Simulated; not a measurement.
An input (PBEsol, scalar-relativistic without spin-orbit coupling):

Input:
```yaml
crystal:
  lattice:
    - [4.5238190723, 0, 0]
    - [-2.2619095361, 3.9177422387, 0]
    - [0, 0, 10.2615418384]
  atoms:
    - { symbol: Cd, position: [0, 0.4946549892, 0.6666666667] }
    - { symbol: Cd, position: [0.5053450108, 0.5053450108, 0] }
    - { symbol: Cd, position: [0.4946549892, 0, 0.3333333333] }
    - { symbol: Te, position: [0, 0.4972942424, 0.1666666667] }
    - { symbol: Te, position: [0.5027057576, 0.5027057576, 0.5] }
    - { symbol: Te, position: [0.4972942424, 0, 0.8333333333] }
basis: { ecutwfc: 420, ecutrho_ratio: 4, xc_grid: 2, fft_grid_basis: typed }
kpoints: { mp_grid: { grid: [9, 9, 4] } }
hamiltonian:
  xc: pbesol
  dispersion: none
  pseudopotentials: { kind: paw }
scf: { occupations: { method: fermi_dirac, width: 0.05 }, convergence: { dr2_threshold: 0.0000000006 } }
output: { forces: true, stress: true }
```

Problem. Which symmetry and how many k-points will the program report, and about how many plane waves at Γ?

Solution. Space group P3121 (ITA 152) with 6 operations, k-points 43 of 324, and 3581 plane waves at Γ.

No phonon test of stability was made. The cell is CdTe (space group P3_121, No. 152; a cell from a computed database, its experimental status unchecked). This is not the structure that CdTe has at room temperature and ambient pressure.
